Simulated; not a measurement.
Start of a relaxation of hcp Ti (0 0 1) on cubic KTaO3 (1 1 1) (film strained to the substrate, faces as cut), prepared with a machine-learned potential:

```yaml
crystal:
  lattice:
    - [5.69164, 0.00000, 0.01583]
    - [-2.84582, 4.92910, -0.03276]
    - [1.96575, 1.52010, 23.16507]
  atoms:
    - { symbol: K, position: [0.49929, 0.06056, 0.09737] }
    - { symbol: Ta, position: [0.18993, 0.40694, 0.04982] }
    - { symbol: O, position: [0.50313, 0.56306, 0.09333] }
    - { symbol: O, position: [0.00190, 0.06185, 0.09494] }
    - { symbol: O, position: [0.00301, 0.56356, 0.09379] }
    - { symbol: K, position: [0.11659, 0.36620, 0.19812] }
    - { symbol: Ta, position: [0.80963, 0.71454, 0.14502] }
    - { symbol: O, position: [0.11780, 0.86562, 0.19594] }
    - { symbol: O, position: [0.61639, 0.36406, 0.19549] }
    - { symbol: O, position: [0.61607, 0.86549, 0.19595] }
    - { symbol: K, position: [0.73368, 0.67161, 0.29668] }
    - { symbol: Ta, position: [0.42554, 0.01939, 0.24565] }
    - { symbol: O, position: [0.73365, 0.17171, 0.29676] }
    - { symbol: O, position: [0.23344, 0.67163, 0.29701] }
    - { symbol: O, position: [0.23375, 0.17191, 0.29668] }
    - { symbol: K, position: [0.35015, 0.97757, 0.39519] }
    - { symbol: Ta, position: [0.04089, 0.32425, 0.34795] }
    - { symbol: O, position: [0.34837, 0.47478, 0.39776] }
    - { symbol: O, position: [0.85050, 0.97704, 0.39767] }
    - { symbol: O, position: [0.84962, 0.47527, 0.39823] }
    - { symbol: K, position: [0.96521, 0.28307, 0.49599] }
    - { symbol: Ta, position: [0.65581, 0.62986, 0.44871] }
    - { symbol: O, position: [0.96070, 0.78038, 0.50051] }
    - { symbol: O, position: [0.46454, 0.28435, 0.50056] }
    - { symbol: O, position: [0.46268, 0.78339, 0.49889] }
    - { symbol: Ta, position: [0.27316, 0.93778, 0.54374] }
    - { symbol: Ti, position: [0.77158, 0.35993, 0.63908] }
    - { symbol: Ti, position: [0.78547, 0.85543, 0.63494] }
    - { symbol: Ti, position: [0.28009, 0.35021, 0.63511] }
    - { symbol: Ti, position: [0.27099, 0.84967, 0.65320] }
    - { symbol: Ti, position: [0.87861, 0.65938, 0.74576] }
    - { symbol: Ti, position: [0.88894, 0.16424, 0.73974] }
    - { symbol: Ti, position: [0.38961, 0.66102, 0.74442] }
    - { symbol: Ti, position: [0.38984, 0.17081, 0.74536] }
    - { symbol: Ti, position: [0.66436, 0.31342, 0.85439] }
    - { symbol: Ti, position: [0.67068, 0.81779, 0.85033] }
    - { symbol: Ti, position: [0.16467, 0.31353, 0.85013] }
    - { symbol: Ti, position: [0.16030, 0.81489, 0.85085] }
    - { symbol: Ti, position: [0.76718, 0.62231, 0.96080] }
    - { symbol: Ti, position: [0.79772, 0.13496, 0.95663] }
    - { symbol: Ti, position: [0.28975, 0.64410, 0.94544] }
    - { symbol: Ti, position: [0.27680, 0.12563, 0.95473] }
```

All values below come from PBE (plane waves to 420 eV, PAW). No spin–orbit coupling; the runs are not spin-polarised. Its k-point mesh 5×5×1, Fermi–Dirac width 0.05 eV.

Held fixed: cell quantities a, b, gamma; free forces relaxed under 0.04 eV/Å.

Q: What does it relax into, and how much energy is released?

A: The energy falls by 2.079 eV, and the end has space group P1.

```yaml
crystal:
  lattice:
    - [5.69073, 0.00027, 0.10271]
    - [-2.84556, 4.92903, -0.05724]
    - [2.31937, 1.60864, 23.06575]
  atoms:
    - { symbol: K, position: [0.45536, 0.00309, 0.09737] }
    - { symbol: Ta, position: [0.15424, 0.35248, 0.04762] }
    - { symbol: O, position: [0.48282, 0.51669, 0.08695] }
    - { symbol: O, position: [0.95006, 0.98316, 0.08633] }
    - { symbol: O, position: [0.95012, 0.51776, 0.08632] }
    - { symbol: K, position: [0.05683, 0.30386, 0.19813] }
    - { symbol: Ta, position: [0.75446, 0.65270, 0.14866] }
    - { symbol: O, position: [0.05830, 0.80462, 0.19426] }
    - { symbol: O, position: [0.55908, 0.30532, 0.19416] }
    - { symbol: O, position: [0.55898, 0.80452, 0.19417] }
    - { symbol: K, position: [0.65901, 0.60496, 0.29751] }
    - { symbol: Ta, position: [0.35844, 0.95468, 0.24796] }
    - { symbol: O, position: [0.66136, 0.10613, 0.29648] }
    - { symbol: O, position: [0.16035, 0.60572, 0.29745] }
    - { symbol: O, position: [0.16041, 0.10562, 0.29745] }
    - { symbol: K, position: [0.26142, 0.90621, 0.39599] }
    - { symbol: Ta, position: [0.96127, 0.25609, 0.34693] }
    - { symbol: O, position: [0.25564, 0.40338, 0.40155] }
    - { symbol: O, position: [0.75272, 0.90314, 0.39932] }
    - { symbol: O, position: [0.75251, 0.40041, 0.39933] }
    - { symbol: K, position: [0.86125, 0.20633, 0.49687] }
    - { symbol: Ta, position: [0.56899, 0.55999, 0.44630] }
    - { symbol: O, position: [0.87220, 0.71168, 0.49843] }
    - { symbol: O, position: [0.37729, 0.23685, 0.51097] }
    - { symbol: O, position: [0.37761, 0.69236, 0.51090] }
    - { symbol: Ta, position: [0.16508, 0.85829, 0.54583] }
    - { symbol: Ti, position: [0.91542, 0.49718, 0.64817] }
    - { symbol: Ti, position: [0.91473, 0.96924, 0.64811] }
    - { symbol: Ti, position: [0.40730, 0.48008, 0.58585] }
    - { symbol: Ti, position: [0.38224, 0.96709, 0.65245] }
    - { symbol: Ti, position: [0.00783, 0.77914, 0.75569] }
    - { symbol: Ti, position: [0.03128, 0.29086, 0.73744] }
    - { symbol: Ti, position: [0.51972, 0.78547, 0.74247] }
    - { symbol: Ti, position: [0.51997, 0.28507, 0.74272] }
    - { symbol: Ti, position: [0.77555, 0.41219, 0.85132] }
    - { symbol: Ti, position: [0.77553, 0.91456, 0.85124] }
    - { symbol: Ti, position: [0.28570, 0.41864, 0.83829] }
    - { symbol: Ti, position: [0.26492, 0.90830, 0.85541] }
    - { symbol: Ti, position: [0.84971, 0.69968, 0.01378] }
    - { symbol: Ti, position: [0.90832, 0.22973, 0.94336] }
    - { symbol: Ti, position: [0.37900, 0.70081, 0.94452] }
    - { symbol: Ti, position: [0.37900, 0.22912, 0.94462] }
```
